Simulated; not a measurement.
Structures of equal composition on the (111)A surface of zinc-blende InP (In plane on top): 2x2 Si adatom at H3; 2x2 Si adatom at T4. The slabs share one bottom face, and each structure is named by its start. These are constructed structures in small cells; real faces may alloy, dewet or reconstruct in larger ones, and not all known structures of the face are among them. Slabs of about 14 Å, Fermi-Dirac smearing of 0.025 eV. Bottom of the slabs: H caps. Relaxed from the named starts with such symmetry as they have, on meshes of like density; energies extrapolated to zero smearing; spin only where a row says so; no spin-orbit coupling, no U. Brackets mark spin-polarised runs, whose order is one that fits the cell. Where a second, spin-polarised start was run, the lower counts.

All values below come from r2SCAN, at the PBE geometry (plane waves to 500 eV, PAW).

Problem. Rank these by energy per 1x1 cell (lowest first), as r2SCAN, at the PBE geometry gives it.

Solution. 2x2 Si adatom at T4 (0.000 eV [spin, 0.8 μB a cell], no gap on the mesh), 2x2 Si adatom at H3 (0.011 eV [spin, 1.0 μB a cell], gap 0.27 eV on the mesh)
